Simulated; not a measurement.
## A computed series for SiS2: pressure series

Consider SiS2 (space group I-42d, No. 122).

```cif
data_S4Si2
_chemical_formula_sum 'Si2 S4'
_space_group_name_H-M_alt 'P 1'
_space_group_IT_number 1
_cell_length_a 5.91388
_cell_length_b 5.91388
_cell_length_c 5.91388
_cell_angle_alpha 122.914
_cell_angle_beta 122.914
_cell_angle_gamma 85.023
loop_
_space_group_symop_operation_xyz
  'x, y, z'
loop_
_atom_site_label
_atom_site_type_symbol
_atom_site_fract_x
_atom_site_fract_y
_atom_site_fract_z
_atom_site_occupancy
Si1 Si 0.75000 0.25000 0.50000 1
Si2 Si 0.00000 0.00000 0.00000 1
S1 S 0.08864 0.12500 0.46364 1
S2 S 0.87500 0.33864 0.96364 1
S3 S 0.66136 0.62500 0.53636 1
S4 S 0.37500 0.91136 0.03636 1
```

Cell and atoms are relaxed at each pressure.

Levels (PAW, earlier PAW set): PBE (420 eV, without spin-orbit coupling); r2SCAN (500 eV, no spin-orbit coupling).

The base cell above is that of PBE; each level relaxes its own structures.

```json
[
 {"case": "pressure −2 GPa", "shift of the gap caused by the change, PBE": "+0.01 eV", "shift of the gap caused by the change, r2SCAN": "[?]"},
 {"case": "pressure −1 GPa", "shift of the gap caused by the change, PBE": "+0.03 eV", "shift of the gap caused by the change, r2SCAN": "+0.16 eV"},
 {"case": "pressure 0.3 GPa", "shift of the gap caused by the change, PBE": "-0.02 eV", "shift of the gap caused by the change, r2SCAN": "-0.05 eV"},
 {"case": "pressure 0.7 GPa", "shift of the gap caused by the change, PBE": "-0.09 eV", "shift of the gap caused by the change, r2SCAN": "-0.11 eV"},
 {"case": "pressure 1.5 GPa", "shift of the gap caused by the change, PBE": "-0.22 eV", "shift of the gap caused by the change, r2SCAN": "[?]"},
 {"case": "pressure 3 GPa", "shift of the gap caused by the change, PBE": "-0.47 eV", "shift of the gap caused by the change, r2SCAN": "-0.47 eV"},
 {"case": "pressure 5 GPa", "shift of the gap caused by the change, PBE": "-0.76 eV", "shift of the gap caused by the change, r2SCAN": "[?]"},
 {"case": "pressure 7.5 GPa", "shift of the gap caused by the change, PBE": "-1.00 eV", "shift of the gap caused by the change, r2SCAN": "-0.90 eV"},
 {"case": "pressure 10 GPa", "shift of the gap caused by the change, PBE": "-1.21 eV", "shift of the gap caused by the change, r2SCAN": "[?]"}
]
```

Question: Complete the table.

Answer: 
- pressure −2 GPa, shift of the gap caused by the change, r2SCAN: +0.23 eV
- pressure 1.5 GPa, shift of the gap caused by the change, r2SCAN: -0.24 eV
- pressure 5 GPa, shift of the gap caused by the change, r2SCAN: -0.71 eV
- pressure 10 GPa, shift of the gap caused by the change, r2SCAN: -1.05 eV

The two levels differ by at most about 0.22 eV. They disagree on the order of pressure −1 GPa and pressure −2 GPa.

Load acts through the strain it causes; cell and atoms are relaxed under it. Stability against distortions was not tested. Competing high-pressure phases were not computed.
